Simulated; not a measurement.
A junction of MgTe and AgI (zinc blende or diamond type) with the (110) plane, the lattice of InSb, plain interfaces has a valence offset of -0.08 eV and a conduction offset of -0.50 eV (AgI less MgTe; cell of 7/7 layers).

Plane-wave PAW runs of the program at 420 eV without spin–orbit coupling: superlattices relaxed at PBE give the line-up of the potential, and HSE06 the edges of the strained bulks, on coarser meshes and at the points of PBE's edges. Conduction edges are the lowest valleys, and lattices are PBE's, which mostly lie over measured ones. Materials are held in the type named, stable or not, and perovskites are cubic and untilted by symmetry.

The pair is picked from cases where an offset moves by 0.05 eV or more; larger jumps than 0.2 eV per 1 % of strain, or 0.6 eV, are left out as doubtful line-ups.

### Question
How do they change on going to the lattice of MgTe, all else kept?

### Answer
The valence offset moves by +0.16 eV to +0.08 eV, and the conduction offset moves by -0.11 eV to -0.61 eV; the alignment goes from staggered or broken to straddling.
